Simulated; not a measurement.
Band offset of BP/AlN (110) on BP by the potential line-up, from a (110) superlattice of 4 layers of BP and 8 of AlN (both in the zinc blende type), in-plane lattice that of BP; the cell holds B4P4Al8N8 (AlN held in this type, which need not be the stable form). Offsets are the edge of AlN less that of BP.

Methods: PBE (plane waves to 420 eV, PAW); HSE06 (plane waves to 420 eV, PAW). Geometries and values that name no level are of the first. Spin–orbit coupling is left out; PBE gaps are too small against experiment. Its k-point mesh 7×5×2, Fermi–Dirac width 0.01 eV. HSE06 ran on meshes of its own (6×5×6, 6×5×7); its edges and gaps are taken over the mesh and over extra points off it, mostly where PBE has its edges.

```
quantity (eV)                                           BP    AlN
---------------------------------------------------  -----  -----
valence edge over the bulk's mean potential (HSE06)  6.883  2.381
conduction edge over the same (HSE06)                8.855  6.610
```

In the superlattice the mean electrostatic potential energy in AlN lies +1.244 eV against that in BP (PBE).

Task: Work out the offsets and the type of alignment.

Result: Valence: 2.381 − (6.883) + (+1.244) = -3.26 eV. Conduction: 6.610 − (8.855) + (+1.244) = -1.00 eV. The junction is type II (staggered).
